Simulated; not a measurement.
Results of HSE06 (PAW) for theta Al2O3 (model structure).

Settings: plane-wave cutoff 500 eV, 8×8×4 k mesh (along the axes of the cell as run), gaussian smearing 0.02 eV, scalar-relativistic PAW data made under PBE.

Cell (relaxed with r²SCAN):

```
Al2O3
1.0
    1.45472     5.90306     0.01293
    1.45472    -5.90306    -0.01293
    0.00000    -1.35321    -5.45489
Al O
4 6
Direct
  0.90959   0.09041   0.20433
  0.09041   0.90959   0.79567
  0.34198   0.65802   0.68284
  0.65802   0.34198   0.31716
  0.83936   0.16064   0.89114
  0.16064   0.83936   0.10886
  0.82653   0.17347   0.43300
  0.17347   0.82653   0.56700
  0.50485   0.49515   0.74267
  0.49515   0.50485   0.25733
```

Task: What does this level give for the band gap?

Result: 
- band gap: 6.57 eV (on the SCF k mesh)

Note: the relaxation could raise the start's symmetry but not lower it, so the cell can be a saddle point; cell and atoms aren't relaxed at this level (largest force component 0.04 eV/Å, pressure -0.6 GPa).

Computing time: roughly 5 core-minutes.

A model structure was made by putting elements into a prototype or built by hand; it is no filed structure, need not be a known phase, and can be a saddle point held by its symmetry.

The program is a quantum-chemistry and plane-wave code.
